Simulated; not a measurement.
Start of a relaxation of HfO2 (monoclinic (baddeleyite) start, 96-atom cell) (held in this type by symmetry, stable or not):

```
CELL_PARAMETERS angstrom
     10.13303     0.00000    -1.73207
      0.00000    10.38000     0.00000
      0.00000     0.00000    10.66000
ATOMIC_POSITIONS crystal
  Hf 0.13775 0.23015 0.35400
  Hf 0.13775 0.23015 0.85400
  Hf 0.13775 0.73015 0.35400
  Hf 0.13775 0.73015 0.85400
  Hf 0.63775 0.23015 0.35400
  Hf 0.63775 0.23015 0.85400
  Hf 0.63775 0.73015 0.35400
  Hf 0.63775 0.73015 0.85400
  Hf 0.36225 0.26985 0.14600
  Hf 0.36225 0.26985 0.64600
  Hf 0.36225 0.76985 0.14600
  Hf 0.36225 0.76985 0.64600
  Hf 0.86225 0.26985 0.14600
  Hf 0.86225 0.26985 0.64600
  Hf 0.86225 0.76985 0.14600
  Hf 0.86225 0.76985 0.64600
  Hf 0.36225 0.48015 0.39600
  Hf 0.36225 0.48015 0.89600
  Hf 0.36225 0.98015 0.39600
  Hf 0.36225 0.98015 0.89600
  Hf 0.86225 0.48015 0.39600
  Hf 0.86225 0.48015 0.89600
  Hf 0.86225 0.98015 0.39600
  Hf 0.86225 0.98015 0.89600
  Hf 0.13775 0.01985 0.10400
  Hf 0.13775 0.01985 0.60400
  Hf 0.13775 0.51985 0.10400
  Hf 0.13775 0.51985 0.60400
  Hf 0.63775 0.01985 0.10400
  Hf 0.63775 0.01985 0.60400
  Hf 0.63775 0.51985 0.10400
  Hf 0.63775 0.51985 0.60400
  O  0.03695 0.08410 0.42330
  O  0.03695 0.08410 0.92330
  O  0.03695 0.58410 0.42330
  O  0.03695 0.58410 0.92330
  O  0.53695 0.08410 0.42330
  O  0.53695 0.08410 0.92330
  O  0.53695 0.58410 0.42330
  O  0.53695 0.58410 0.92330
  O  0.46305 0.41590 0.07670
  O  0.46305 0.41590 0.57670
  O  0.46305 0.91590 0.07670
  O  0.46305 0.91590 0.57670
  O  0.96305 0.41590 0.07670
  O  0.96305 0.41590 0.57670
  O  0.96305 0.91590 0.07670
  O  0.96305 0.91590 0.57670
  O  0.46305 0.33410 0.32670
  O  0.46305 0.33410 0.82670
  O  0.46305 0.83410 0.32670
  O  0.46305 0.83410 0.82670
  O  0.96305 0.33410 0.32670
  O  0.96305 0.33410 0.82670
  O  0.96305 0.83410 0.32670
  O  0.96305 0.83410 0.82670
  O  0.03695 0.16590 0.17330
  O  0.03695 0.16590 0.67330
  O  0.03695 0.66590 0.17330
  O  0.03695 0.66590 0.67330
  O  0.53695 0.16590 0.17330
  O  0.53695 0.16590 0.67330
  O  0.53695 0.66590 0.17330
  O  0.53695 0.66590 0.67330
  O  0.22445 0.37090 0.49000
  O  0.22445 0.37090 0.99000
  O  0.22445 0.87090 0.49000
  O  0.22445 0.87090 0.99000
  O  0.72445 0.37090 0.49000
  O  0.72445 0.37090 0.99000
  O  0.72445 0.87090 0.49000
  O  0.72445 0.87090 0.99000
  O  0.27555 0.12910 0.01000
  O  0.27555 0.12910 0.51000
  O  0.27555 0.62910 0.01000
  O  0.27555 0.62910 0.51000
  O  0.77555 0.12910 0.01000
  O  0.77555 0.12910 0.51000
  O  0.77555 0.62910 0.01000
  O  0.77555 0.62910 0.51000
  O  0.27555 0.12090 0.26000
  O  0.27555 0.12090 0.76000
  O  0.27555 0.62090 0.26000
  O  0.27555 0.62090 0.76000
  O  0.77555 0.12090 0.26000
  O  0.77555 0.12090 0.76000
  O  0.77555 0.62090 0.26000
  O  0.77555 0.62090 0.76000
  O  0.22445 0.37910 0.24000
  O  0.22445 0.37910 0.74000
  O  0.22445 0.87910 0.24000
  O  0.22445 0.87910 0.74000
  O  0.72445 0.37910 0.24000
  O  0.72445 0.37910 0.74000
  O  0.72445 0.87910 0.24000
  O  0.72445 0.87910 0.74000
```

The numbers are results of PBE (plane waves to 420 eV, PAW), not measurements. No spin–orbit coupling. Its k-point mesh 2×2×2, Fermi–Dirac width 0.01 eV.

Held fixed: nothing of the cell; free forces relaxed under 0.03 eV/Å.

Task: What does it relax into, and how much energy is released?

Result: The energy falls by 0.328 eV, and the end has space group P2_1/c, which the start had and the run cannot lower.

```
CELL_PARAMETERS angstrom
     10.17400     0.00000    -1.73240
      0.00000    10.41969     0.00000
      0.00785     0.00000    10.70796
ATOMIC_POSITIONS crystal
  Hf 0.13783 0.22862 0.35422
  Hf 0.13783 0.22862 0.85422
  Hf 0.13783 0.72862 0.35422
  Hf 0.13783 0.72862 0.85422
  Hf 0.63783 0.22862 0.35422
  Hf 0.63783 0.22862 0.85422
  Hf 0.63783 0.72862 0.35422
  Hf 0.63783 0.72862 0.85422
  Hf 0.36217 0.27138 0.14578
  Hf 0.36217 0.27138 0.64578
  Hf 0.36217 0.77138 0.14578
  Hf 0.36217 0.77138 0.64578
  Hf 0.86217 0.27138 0.14578
  Hf 0.86217 0.27138 0.64578
  Hf 0.86217 0.77138 0.14578
  Hf 0.86217 0.77138 0.64578
  Hf 0.36217 0.47862 0.39578
  Hf 0.36217 0.47862 0.89578
  Hf 0.36217 0.97862 0.39578
  Hf 0.36217 0.97862 0.89578
  Hf 0.86217 0.47862 0.39578
  Hf 0.86217 0.47862 0.89578
  Hf 0.86217 0.97862 0.39578
  Hf 0.86217 0.97862 0.89578
  Hf 0.13783 0.02138 0.10422
  Hf 0.13783 0.02138 0.60422
  Hf 0.13783 0.52138 0.10422
  Hf 0.13783 0.52138 0.60422
  Hf 0.63783 0.02138 0.10422
  Hf 0.63783 0.02138 0.60422
  Hf 0.63783 0.52138 0.10422
  Hf 0.63783 0.52138 0.60422
  O  0.03354 0.08595 0.42458
  O  0.03354 0.08595 0.92458
  O  0.03354 0.58595 0.42458
  O  0.03354 0.58595 0.92458
  O  0.53354 0.08595 0.42458
  O  0.53354 0.08595 0.92458
  O  0.53354 0.58595 0.42458
  O  0.53354 0.58595 0.92458
  O  0.46646 0.41405 0.07542
  O  0.46646 0.41405 0.57542
  O  0.46646 0.91405 0.07542
  O  0.46646 0.91405 0.57542
  O  0.96646 0.41405 0.07542
  O  0.96646 0.41405 0.57542
  O  0.96646 0.91405 0.07542
  O  0.96646 0.91405 0.57542
  O  0.46646 0.33595 0.32542
  O  0.46646 0.33595 0.82542
  O  0.46646 0.83595 0.32542
  O  0.46646 0.83595 0.82542
  O  0.96646 0.33595 0.32542
  O  0.96646 0.33595 0.82542
  O  0.96646 0.83595 0.32542
  O  0.96646 0.83595 0.82542
  O  0.03354 0.16405 0.17458
  O  0.03354 0.16405 0.67458
  O  0.03354 0.66405 0.17458
  O  0.03354 0.66405 0.67458
  O  0.53354 0.16405 0.17458
  O  0.53354 0.16405 0.67458
  O  0.53354 0.66405 0.17458
  O  0.53354 0.66405 0.67458
  O  0.22450 0.37147 0.48809
  O  0.22450 0.37147 0.98809
  O  0.22450 0.87147 0.48809
  O  0.22450 0.87147 0.98809
  O  0.72450 0.37147 0.48809
  O  0.72450 0.37147 0.98809
  O  0.72450 0.87147 0.48809
  O  0.72450 0.87147 0.98809
  O  0.27550 0.12853 0.01191
  O  0.27550 0.12853 0.51191
  O  0.27550 0.62853 0.01191
  O  0.27550 0.62853 0.51191
  O  0.77550 0.12853 0.01191
  O  0.77550 0.12853 0.51191
  O  0.77550 0.62853 0.01191
  O  0.77550 0.62853 0.51191
  O  0.27550 0.12147 0.26191
  O  0.27550 0.12147 0.76191
  O  0.27550 0.62147 0.26191
  O  0.27550 0.62147 0.76191
  O  0.77550 0.12147 0.26191
  O  0.77550 0.12147 0.76191
  O  0.77550 0.62147 0.26191
  O  0.77550 0.62147 0.76191
  O  0.22450 0.37853 0.23809
  O  0.22450 0.37853 0.73809
  O  0.22450 0.87853 0.23809
  O  0.22450 0.87853 0.73809
  O  0.72450 0.37853 0.23809
  O  0.72450 0.37853 0.73809
  O  0.72450 0.87853 0.23809
  O  0.72450 0.87853 0.73809
```
